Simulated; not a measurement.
Bond-angle distributions (per cent of the angles at each element, bins of 10°) of a relaxed model of amorphous B24O36 at 1.97 g/cm³. All values below come from PBE-D3(BJ), scalar-relativistic without spin-orbit coupling (plane waves to 420 eV, PAW).

A CHGNet melt-quench gave the starting glass, which DFT then relaxed. O atoms were pushed apart under 1.9 Å during the dynamics, to hinder bonds among them. The hot cell started wider than the set density and was brought back towards it in steps. It is the lowest in DFT energy of 2 quenches. It is a model cell: composition and starting density were chosen by hand, and all elements were melted together. The geometry includes D3(BJ) dispersion. Its density started from a set value of 2.14 and ended at 1.97 g/cm³. Cooling (nominally 130 K/ps over its main leg) ran many orders faster than in experiment, which tends to leave more defects and strain. One small periodic cell is one sample of the glass; other quenches scatter about these values. The volume was free in the relaxation, at fixed shape. Stress components on the final sampling reach 1.1 GPa.

Neighbours within B-B 1.97 Å, B-O 1.62 Å, O-O 1.58 Å count as bonded. Two cations that share two anions don't count as bonded, nor two that share one unless they lie closer than B-B 1.80 Å.

```json
[
 {"angle (°)": "50-60", "at B": "0", "at O": "0"},
 {"angle (°)": "60-70", "at B": "0", "at O": "0"},
 {"angle (°)": "70-80", "at B": "0", "at O": "0"},
 {"angle (°)": "80-90", "at B": "0", "at O": "0"},
 {"angle (°)": "90-100", "at B": "0", "at O": "0"},
 {"angle (°)": "100-110", "at B": "0", "at O": "0"},
 {"angle (°)": "110-120", "at B": "49", "at O": "11"},
 {"angle (°)": "120-130", "at B": "51", "at O": "31"},
 {"angle (°)": "130-140", "at B": "0", "at O": "42"},
 {"angle (°)": "140-150", "at B": "0", "at O": "8"},
 {"angle (°)": "150-160", "at B": "0", "at O": "3"},
 {"angle (°)": "160-170", "at B": "0", "at O": "6"},
 {"angle (°)": "170-180", "at B": "0", "at O": "0"}
]
```

They go with these counts of neighbours within the cut-offs, cation contacts included: B mean 3.0, most often 3; O mean 2.0, most often 2.
